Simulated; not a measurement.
TlBr: strain along the normal

TlBr (CsCl type, Pm-3m, 33.294 Å³/atom at rest) under an equal strain ε in the (001) plane with the normal axis free, as in a coherent film. PBE in a plane-wave DFT program (PAW, default set), 420 eV, 8×8×8 Γ-centred mesh, Fermi-Dirac smearing 0.05 eV; ions are relaxed within the symmetry of each cell.

Here s stands for strain and y for normal strain.

```csv
strain (%),normal strain (%)
-1.50,1.02
-1.00,0.66
-0.50,0.31
0.00,0.00
0.50,-0.34
1.00,-0.64
1.50,-0.94
3.00,?
```

Question: Using a straight line, estimate the missing y at s = 3.00 from the other rows, showing the fit.

Answer: Means: s 0, y 0.010. About the means, the sum of products is -4.5650 and the sum of squares of s is 7.0000; the slope is their ratio. Least squares gives y = 0.010 - 0.6521·s. Residuals (row less fit): 0.032, -0.002, -0.026, -0.010, -0.024, 0.002, 0.028; standard error 0.025 (degrees of freedom: 5). The slope, -0.65 ± 0.01, is the elastic response of the normal axis, −2C12/C11 for this plane. At the withheld row, y = 0.010 - 0.6521 × 3.0 = -1.946%. The calculation gives -1.72%, 0.226% above the prediction (8.2 % of the range of y in the table). The row lies outside the fitted rows, so this is an extrapolation. From the scatter of the fitted rows alone, a prediction at this place has a standard error of 0.039%, so the miss is 5.8 times that.

One order more, fitted to all 13 runs of the series, follows each within 0.02, so the miss is the next term of a smooth law. The primitive cell can neither tilt nor turn polar against its symmetry, as such crystals can under strain. Rows are the converged runs of the series near zero and its far end; series whose fitted rows scatter by over a few per cent of the range, as at a crossing or softening among them, aren't shown in this form. Most that stay on the fit to the last digits aren't either.
